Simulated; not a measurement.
# Response to strain in InP

Consider InP in the zinc blende structure (space group F-43m, No. 216).

```yaml
crystal:
  lattice:
    - [0.00000, 2.97976, 2.97976]
    - [2.97976, 0.00000, 2.97976]
    - [2.97976, 2.97976, 0.00000]
  atoms:
    - { symbol: In, position: [0.00000, 0.00000, 0.00000] }
    - { symbol: P, position: [0.25000, 0.25000, 0.25000] }
```

Cartesian axes are those of the cell as printed.

Strains are applied to the cell and any free atomic positions relax; under biaxial strain the out-of-plane vector relaxes too.

The values are results of PBE, without spin-orbit coupling, not measurements.

Notes on the quantities. energy relative to the base: free energy F.

| change | energy relative to the base | ratio −ε⊥/ε∥ | band gap |
|---|---|---|---|
| base | 0 meV/atom | – | 0.44 eV |
| biaxial strain −2.50 %, plane normal [111], relaxed out of plane | +14 meV/atom | 0.58 | 0.51 eV |
| biaxial strain −2.08 %, plane normal [111], relaxed out of plane | +9.6 meV/atom | 0.57 | 0.51 eV |
| biaxial strain −1.67 %, plane normal [111], relaxed out of plane | +6.1 meV/atom | 0.57 | 0.50 eV |
| biaxial strain −1.25 %, plane normal [111], relaxed out of plane | +3.4 meV/atom | 0.56 | 0.49 eV |
| biaxial strain −0.83 %, plane normal [111], relaxed out of plane | +1.5 meV/atom | 0.56 | 0.48 eV |
| biaxial strain −0.42 %, plane normal [111], relaxed out of plane | +0.4 meV/atom | – | 0.46 eV |
| biaxial strain +0.42 %, plane normal [111], relaxed out of plane | +0.4 meV/atom | – | 0.38 eV |
| biaxial strain +0.83 %, plane normal [111], relaxed out of plane | +1.4 meV/atom | 0.55 | 0.33 eV |
| biaxial strain +2.50 %, plane normal [111], relaxed out of plane | +13 meV/atom | 0.54 | 0.16 eV |

Stability against distortions was not tested. The zero or small gap of InP under biaxial strain +2.50 %, plane normal [111], relaxed out of plane can change with the level of theory.
